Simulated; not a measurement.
```xyz
75
Lattice="12.6324 0.0000 0.0000 -6.3162 10.9400 0.0000 0.0000 0.0000 27.4400" Properties=species:S:1:pos:R:3 pbc="T T T"
Te     1.9415     0.5478     8.8986
Te     0.9625     3.9215     8.9041
Te     0.0000     7.2933     8.9139
Te    -0.9566    10.6414     8.8990
Te     4.3647     3.0675     8.8829
Te     3.3778     6.4477     8.8990
Te     2.4389     9.8128     8.9041
Te     7.7936     2.2462     8.8829
Te     6.7904     5.6264     8.8829
Te     5.8199     8.9847     8.8986
Te    11.1873     1.4075     8.8986
Te    -2.4212     4.7909     8.8990
Te    -3.4014     8.1457     8.9041
Mo     0.4966     1.9544    10.7212
Mo    -0.4801     5.3336    10.7308
Mo    -1.4572     8.6890    10.7308
Mo     3.8930     1.0952    10.7044
Mo     2.9094     4.4705    10.7081
Mo     1.9373     7.8575    10.7308
Mo     7.3062     0.2843    10.7081
Mo     6.3162     3.6467    10.6810
Mo     5.3182     7.0210    10.7044
Mo     4.3754    10.3929    10.7212
Mo     9.7375     2.8239    10.7044
Mo     8.7331     6.1852    10.7081
Mo    -4.8720     9.5327    10.7212
Te     1.9561     0.5423    12.5393
Te     0.9777     3.9111    12.5422
Te     0.0000     7.2933    12.5599
Te    -0.9428    10.6565    12.5278
Te     4.3866     3.0574    12.4961
Te     3.3840     6.4282    12.5278
Te     2.4403     9.8312    12.5422
Te     7.7914     2.2703    12.4961
Te     6.7707     5.6124    12.4961
Te     5.8078     8.9748    12.5393
Te    11.1847     1.4229    12.5393
Te    -2.4412     4.7953    12.5278
Te    -3.4180     8.1378    12.5422
Se     7.3956     5.4499    15.9146
Se     7.3884     9.1044    15.8371
Se    10.5066    -0.0107    15.8371
Se    10.5319     3.6316    15.8790
Se    -2.0900     7.2713    15.8833
Se     1.0536     1.8464    15.8371
Se     1.0641     5.4943    15.8833
Se     1.0260     9.1144    15.8833
Se    -2.1208    10.9434    15.8790
Se     4.2149     3.6798    15.9146
Se     4.2214     7.3050    15.8790
Se     7.3382     1.8103    15.9146
Pt     9.4913     5.4549    17.2539
Pt    -3.1603     9.1084    17.2190
Pt     0.0000     0.0000    17.1694
Pt     0.0083     3.6489    17.2190
Pt     0.0000     7.2933    17.2530
Pt     3.1474     1.8328    17.2236
Pt     3.1627     5.4922    17.2539
Pt     3.1520     9.1227    17.2190
Pt     6.2947    -0.0071    17.2539
Pt     6.3162     3.6467    17.2727
Pt     6.3298     7.2979    17.2236
Pt     9.4715     1.8093    17.2236
Se     8.4391     3.6264    18.6112
Se     8.4330     7.2893    18.5941
Se     5.2703     9.1342    18.5557
Se    11.5916     1.8087    18.5557
Se    -1.0317     5.4577    18.6137
Se    -4.2294    10.9371    18.5557
Se     2.1033     3.6585    18.5941
Se     2.1055     7.3177    18.6137
Se    -1.0739     9.1046    18.6137
Se     5.2372     1.8183    18.6112
Se     5.2723     5.4953    18.6112
Se     8.4124    -0.0078    18.5941
```

Computed with PBE+D3(BJ) (plane waves to 420 eV, PAW). Spin–orbit coupling is left out; the runs are not spin-polarised; with elements this heavy it can move edges by tenths of an eV. Its k-point mesh 3×3×1, Fermi–Dirac width 0.01 eV. A dipole correction is on.

Task: Name the layers and their stacking, and give its binding, gap and band alignment.

Result: PtSe2 (√12×√12) on MoTe2 (√13×√13), twisted by 163.9° (MoTe2 trigonal-prismatic (1H); PtSe2 octahedral (1T); layers strained to one cell).
| Item | Result |
|---|---|
| step of the vacuum level across the stack (top less bottom) | +0.23 eV |
| in-plane strain of PtSe2 against the same sheet relaxed alone | -1.6 % |
| interaction energy of the frozen layers | -26.8 meV/Å² |
| interaction energy without the D3 term at this geometry | +5.2 meV/Å² |
| PBE gap over the mesh and listed points off it | 0.81 eV |
| valence and conduction edges under the vacuum level of the lower face | 4.83 and 4.02 eV |
| valence and conduction offsets, upper less lower, from the shift of the potential inside the sheets | -0.47 and -0.33 eV |
| pair of offsets from the separate layers' vacuum levels | -0.68 and -0.54 eV |
| alignment | type II (staggered) |
